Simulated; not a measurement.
Time series of an NVE run of CdTe (zinc blende), cell Cd32Te32, begun in the crystal structure [in the run: it stayed crystalline; density 5.40 g/cm³, volume +9 % from the start crystal's]. Method: PBE, large-core Te (plane waves, PAW). Free energies are counted from the first row's. On the run's last frame a denser k-mesh moved the forces by 0.013 eV/Å rms, the static pressure by -0.15 GPa and the free energy by -31 meV/atom, which is about how far such values are converged.

```
t (fs)  F − F0 (eV)  E_kin (eV)  P (GPa)  gap at the supercell's Γ (eV)
------  -----------  ----------  -------  -----------------------------
0.0           0.000       4.321    -0.05                           0.46
80.0          0.800       3.523     0.10                           0.44
160.0        -0.068       4.389     0.03                           0.46
240.0         0.133       4.189    -0.02                           0.46
320.0        -0.247       4.568     0.04                           0.44
400.0         0.062       4.260     0.07                           0.47
480.0         0.123       4.199     0.00                           0.44
560.0         0.415       3.908    -0.05                           0.42
640.0         0.124       4.198    -0.02                           0.47
720.0         0.369       3.953     0.10                           0.45
800.0         0.217       4.105     0.04                           0.47
880.0         0.179       4.143     0.05                           0.44
960.0         0.194       4.128     0.07                           0.41
1040.0       -0.232       4.553     0.07                           0.48
1120.0        0.581       3.742     0.00                           0.44
1200.0        0.394       3.928     0.11                           0.46
1280.0       -0.019       4.340    -0.06                           0.44
1360.0       -0.039       4.360    -0.06                           0.42
1440.0        0.120       4.203     0.14                           0.43
1520.0        0.272       4.051     0.08                           0.44
1600.0        0.193       4.130     0.10                           0.49
1680.0       -0.041       4.361    -0.09                           0.48
1760.0        0.091       4.231    -0.15                           0.46
1840.0        0.260       4.062    -0.09                           0.43
1920.0        0.390       3.933     0.09                           0.48
2000.0       -0.084       4.406     0.05                           0.48
2080.0        0.456       3.866     0.13                           0.46
2160.0       -0.165       4.487     0.03                           0.45
2240.0        0.351       3.971     0.00                           0.40
2320.0        0.134       4.187     0.03                           0.45
2400.0        0.150       4.171     0.11                           0.46
2480.0        0.142       4.180     0.04                           0.44
2560.0       -0.189       4.510     0.04                           0.45
2640.0        0.159       4.163     0.10                           0.45
2720.0       -0.046       4.367     0.00                           0.45
2800.0        0.863       3.459     0.02                           0.41
2880.0       -0.064       4.385    -0.08                           0.45
2960.0        0.303       4.020     0.04                           0.40
3040.0       -0.053       4.375     0.05                           0.44
3120.0        0.236       4.086     0.04                           0.42
3200.0       -0.014       4.336     0.12                           0.46
3280.0        0.214       4.108     0.01                           0.43
3360.0        0.468       3.854     0.01                           0.45
3440.0        0.336       3.986    -0.02                           0.45
3520.0        0.084       4.238    -0.01                           0.45
3600.0        0.174       4.148     0.01                           0.42
3680.0       -0.418       4.740     0.06                           0.45
3760.0        0.223       4.099     0.11                           0.47
3840.0        0.153       4.168    -0.12                           0.45
3920.0        0.565       3.757    -0.27                           0.41
4000.0        0.243       4.079    -0.09                           0.45
4080.0        0.055       4.266    -0.02                           0.46
4160.0       -0.261       4.582    -0.02                           0.49
4240.0        0.517       3.806     0.08                           0.43
```

Task: Estimate the mean temperature and pressure of the run and judge its energy conservation.

Result: With 3N − 3 = 189 degrees of freedom, T = 2⟨E_kin⟩/((3N − 3)k_B) = 511 ± 1 K over all steps; mean pressure 0.02 ± 0.01 GPa; F + E_kin drifts by 0.00 meV/atom per ps, negligible against the kinetic energy of 65 meV/atom. The gap at the supercell's Γ point averages 0.45 eV.
